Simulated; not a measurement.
# Carrier properties of C (Imma)

```xyz
2
Lattice="0.0088 1.7855 1.7747 1.7855 0.0088 1.7747 1.7943 1.7943 0.0000" Properties=species:S:1:pos:R:3 pbc="T T T"
C      0.0000     0.0000     0.0005
C      0.8971     0.8971     0.8869
```

All values below come from PBE, rigid bands (plane waves, PAW, scalar-relativistic). Condition of this run: uniaxial stress along [110] of -11 GPa (compression positive) (the target of the relaxation). How the cell was made: cell and atoms relaxed with PBEsol, then loaded as said.

```json
{
  "band_gap": "3.98 eV",
  "electron conductivity mass (300 K, dilute)": "0.30 (x), 0.30 (y), 1.64 (z) mₑ",
  "hole conductivity mass (300 K, dilute)": "0.45 (x), 0.45 (y), 0.63 (z) mₑ",
  "effective density of states N_c (300 K)": "1.9e19 cm⁻³",
  "effective density of states N_v (300 K)": "1.0e19 cm⁻³",
  "density_of_states_mass_electrons": "0.84 mₑ",
  "density_of_states_mass_holes": "0.55 mₑ",
  "Seebeck coefficient, n-type 1e19 cm⁻³, 300 K": "-282 μV/K",
  "Seebeck coefficient, p-type 1e19 cm⁻³, 300 K": "282 μV/K",
  "best p-type power factor at 300 K for τ = 10 fs (best axis; densities from 1e16 to 1e21 cm⁻³ tried, whether or not they can be reached)": "12.1 μW/(cm·K²) at 3e20 cm⁻³"
}
```

Rigid bands; masses and Seebeck coefficients take one relaxation time τ for all states and one kind of carrier; polarons and phonon drag are left out. Spin-orbit coupling is left out. Geometry: cell and atoms relaxed with PBEsol.
